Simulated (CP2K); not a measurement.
# Input and output of a self-consistent single point for SrClF (P4/nmm, 6 atoms in the cell) (CP2K)

Method of the run: PBEsol, GPW, DZVP-MOLOPT-SR-GTH basis, GTH-PBE potentials (GTH_POTENTIALS) run with CP2K.

Input:

```
&GLOBAL
  PROJECT srclf
  RUN_TYPE ENERGY_FORCE
  PRINT_LEVEL MEDIUM
&END GLOBAL
&FORCE_EVAL
  METHOD Quickstep
  STRESS_TENSOR ANALYTICAL
  &DFT
    BASIS_SET_FILE_NAME BASIS_MOLOPT
    POTENTIAL_FILE_NAME GTH_POTENTIALS
    &QS
      METHOD GPW
      EPS_DEFAULT 1E-10
    &END QS
    &MGRID
      CUTOFF 550
      REL_CUTOFF 40
      NGRIDS 5
    &END MGRID
    &SCF
      SCF_GUESS ATOMIC
      EPS_SCF 1E-6
      MAX_SCF 100
      ADDED_MOS 9
      &DIAGONALIZATION
        ALGORITHM STANDARD
      &END DIAGONALIZATION
      &MIXING
        METHOD BROYDEN_MIXING
        ALPHA 0.3
        NBUFFER 8
      &END MIXING
      &SMEAR ON
        METHOD FERMI_DIRAC
        ELECTRONIC_TEMPERATURE [K] 116.05
      &END SMEAR
    &END SCF
    &KPOINTS
      SCHEME MONKHORST-PACK 7 7 4
      GAMMA_CENTERED T
    &END KPOINTS
    &XC
      &XC_FUNCTIONAL
        &PBE
          PARAMETRIZATION PBESOL
        &END PBE
      &END XC_FUNCTIONAL
    &END XC
    &PRINT
      &MO
        EIGENVALUES T
        OCCUPATION_NUMBERS T
        NDIGITS 8
        FILENAME mo
        &EACH
          QS_SCF 0
        &END EACH
        ADD_LAST NUMERIC
      &END MO
      &MULLIKEN ON
      &END MULLIKEN
    &END PRINT
  &END DFT
  &SUBSYS
    &CELL
      ABC 4.12963000 4.12963000 6.97661000
      ALPHA_BETA_GAMMA 90.00000000 90.00000000 90.00000000
      PERIODIC XYZ
    &END CELL
    &COORD
      Sr       0.00000000     2.06481500     5.57779969
      Sr       2.06481500     0.00000000     1.39881031
      Cl       2.06481500     0.00000000     4.49921579
      Cl       0.00000000     2.06481500     2.47739421
      F        2.06481500     2.06481500     0.00000000
      F        0.00000000     0.00000000     0.00000000
    &END COORD
    &KIND Sr
      BASIS_SET DZVP-MOLOPT-SR-GTH-q10
      POTENTIAL GTH-PBE-q10
    &END KIND
    &KIND Cl
      BASIS_SET DZVP-MOLOPT-SR-GTH-q7
      POTENTIAL GTH-PBE-q7
    &END KIND
    &KIND F
      BASIS_SET DZVP-MOLOPT-SR-GTH-q7
      POTENTIAL GTH-PBE-q7
    &END KIND
  &END SUBSYS
  &PRINT
    &FORCES ON
    &END FORCES
    &STRESS_TENSOR ON
    &END STRESS_TENSOR
  &END PRINT
&END FORCE_EVAL
```

The program printed (abridged):

```
 GLOBAL| Method name                                                        CP2K
 GLOBAL| Project name                                                      srclf
 GLOBAL| Run type                                                   ENERGY_FORCE

 CELL| Volume [angstrom^3]:                                           118.978018
 CELL| Vector a [angstrom]:       4.130     0.000     0.000   |a| =     4.129630
 CELL| Vector b [angstrom]:       0.000     4.130     0.000   |b| =     4.129630
 CELL| Vector c [angstrom]:       0.000     0.000     6.977   |c| =     6.976610
 CELL| Angle (b,c), alpha [degree]:                                    90.000000
 CELL| Angle (a,c), beta  [degree]:                                    90.000000
 CELL| Angle (a,b), gamma [degree]:                                    90.000000
 CELL| Numerically orthorhombic:                                             YES
 CELL| Periodicity                                                           XYZ

 DFT| Spin restricted Kohn-Sham (RKS) calculation                            RKS
 DFT| Multiplicity                                                             1
 DFT| Number of spin states                                                    1
 DFT| Charge                                                                   0
 DFT| XC density smoothing                                                  NONE
 DFT| XC derivatives                                                          PW

 QS| Method:                                                                 GPW
 QS| Density plane wave grid type                        NON-SPHERICAL FULLSPACE
 QS| Number of grid levels:                                                    5
 QS| Density cutoff [a.u.]:                                                275.0
 QS| Multi grid cutoff [a.u.]: 1) grid level                               275.0
   [... lines left out ...]
 BRILLOUIN| Wavefunction type                                            COMPLEX
 BRILLOUIN| List of Kpoints [2 Pi/Bohr]                                       99
 BRILLOUIN| Number           Weight            X              Y              Z
 BRILLOUIN|     1           0.01020       -0.42857       -0.42857       -0.25000
 BRILLOUIN|     2           0.01020       -0.42857       -0.42857        0.00000
 BRILLOUIN|     3           0.01020       -0.42857       -0.42857        0.25000
   [... 96 lines left out ...]
 *******************************************************************************

 Extrapolation method: initial_guess

 Re-scaling the density matrix to get the right number of electrons
                  # Electrons              Trace(P)               Scaling factor
                           48                48.000                        1.000

 Number of electrons:                                                         48
 Number of occupied orbitals:                                                 24
 Number of molecular orbitals:                                                33

 Number of orbital functions:                                                 80
 Number of independent orbital functions:                                     80
 SCF WAVEFUNCTION OPTIMIZATION

  Step     Update method      Time    Convergence         Total energy    Change
     1 NoMix/Diag. 0.30E+00      -     1.90499613      -140.1755194003 -1.40E+02
     2 Broy./Diag. 0.30E+00      -     0.06885481      -137.3461913945  2.83E+00
     3 Broy./Diag. 0.30E+00      -     0.02052260      -139.6149146088 -2.27E+00
     4 Broy./Diag. 0.30E+00      -     0.01125301      -140.0530925323 -4.38E-01
     5 Broy./Diag. 0.30E+00      -     0.00337720      -139.9919549073  6.11E-02
     6 Broy./Diag. 0.30E+00      -     0.00285175      -140.0802596726 -8.83E-02
     7 Broy./Diag. 0.30E+00      -     0.00045515      -140.0567105434  2.35E-02
   [... 2 lines left out ...]
    10 Broy./Diag. 0.30E+00      -     0.00004302      -140.0665776496  1.16E-04
    11 Broy./Diag. 0.30E+00      -     0.00000486      -140.0662935042  2.84E-04
    12 Broy./Diag. 0.30E+00      -     0.00000115      -140.0662985528 -5.05E-06
    13 Broy./Diag. 0.30E+00      -     0.00000137      -140.0663080750 -9.52E-06
    14 Broy./Diag. 0.30E+00      -     0.00000012      -140.0663135917 -5.52E-06
  *** SCF run converged in    14 steps ***

  Electronic density on regular grids:        -47.9999999981        0.0000000019
  Core density on regular grids:               47.9999999967       -0.0000000033
  Total charge density on r-space grids:       -0.0000000014
  Total charge density g-space grids:          -0.0000000014

  Overlap energy of the core charge distribution:               0.00000000000000
  Self energy of the core charge distribution:               -313.59189761190680
  Core Hamiltonian energy:                                     77.45603432439415
  Hartree energy:                                             119.81656523128848
  Exchange-correlation energy:                                -23.74701553550469
  Electronic entropic energy:                                  -0.00000000000000
  Fermi energy:                                                 0.18128699931652

  Total energy:                                              -140.06631359172886
  Total energy (extrapolated to T->0):                       -140.06631359172886

                     Mulliken Population Analysis

 #  Atom  Element  Kind  Atomic population                           Net charge
       1     Sr       1          8.874844                              1.125156
       2     Sr       1          8.874844                              1.125156
       3     Cl       2          7.475066                             -0.475066
       4     Cl       2          7.475066                             -0.475066
       5     F        3          7.650089                             -0.650089
       6     F        3          7.650089                             -0.650089
 # Total charge                             48.000000                  0.000000

 ENERGY| Total FORCE_EVAL ( QS ) energy [hartree]           -140.066313729560989

 FORCES| Atomic forces [hartree/bohr]
 FORCES|   Atom     x               y               z               |f|
 FORCES|      1  2.58921327E-10  2.58932020E-10 -1.03561274E-03   1.03561274E-03
 FORCES|      2  2.62048151E-10  2.62080608E-10  1.03561301E-03   1.03561301E-03
 FORCES|      3  4.82101768E-12  4.82369014E-12 -5.06809802E-04   5.06809802E-04
 FORCES|      4  2.43656425E-12  2.43211833E-12  5.06809847E-04   5.06809847E-04
 FORCES|      5  4.85019011E-10  4.53479275E-10  3.58671971E-07   3.58672586E-07
 FORCES|      6  4.53491484E-10  4.85004662E-10 -3.61694432E-07   3.61695041E-07
 FORCES| Sum     1.46673755E-09  1.46675237E-09 -2.71239622E-09
 FORCES| Total atomic force                                       3.41464125E-09

 STRESS| Analytical stress tensor [bar]
 STRESS|                        x                   y                   z
 STRESS|      x       -5.68030808230E+03   1.75067894169E-04   1.29138246045E-04
 STRESS|      y        1.75067894169E-04  -5.68031633068E+03   1.29177150061E-04
 STRESS|      z        1.29138246045E-04   1.29177150061E-04  -8.09542771786E+03
 STRESS| 1/3 Trace                                            -6.48535071028E+03
```

The run converged in 14 iterations.

The starting cell comes from a database of computed structures (which also holds hypothetical and non-ambient phases and stackings), without a prior relaxation at this level. Values carry the incompleteness of an atom-centred basis. The potentials were made for another functional than the one used.
